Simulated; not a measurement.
```
CELL_PARAMETERS angstrom
     -0.00381     2.26488     2.26488
      2.26488    -0.00381     2.26488
      2.26488     2.26488    -0.00381
ATOMIC_POSITIONS crystal
  B  0.99993 0.99993 0.99993
  P  0.25007 0.25007 0.25007
```

Computed with r2SCAN with spin-orbit coupling, rigid bands (plane waves, PAW). Condition of this run: uniaxial stress along [111] of 1 GPa (compression positive) (the target of the relaxation). Cell: cell and atoms relaxed with r2SCAN, then loaded as said.

Problem. What conductivity effective mass do dilute electrons have at 300 K?

Solution. 0.32 mₑ.

Problem. Predict the hole conductivity mass (n e² τ/σ) at 300 K from the diagonal elements of σ along x, y and z. Is it lighter along the stress axis [111] or across it?

Solution. 0.39 mₑ for each of x, y and z, which the [111] stress leaves equivalent. The off-diagonal elements of σ are positive, so holes are lighter along [111] than across it.

Problem. And the band gap?

Solution. 1.39 eV at this level; semilocal functionals usually fall short of the measured gap.

Rigid bands, one relaxation time for all states, no polarons.
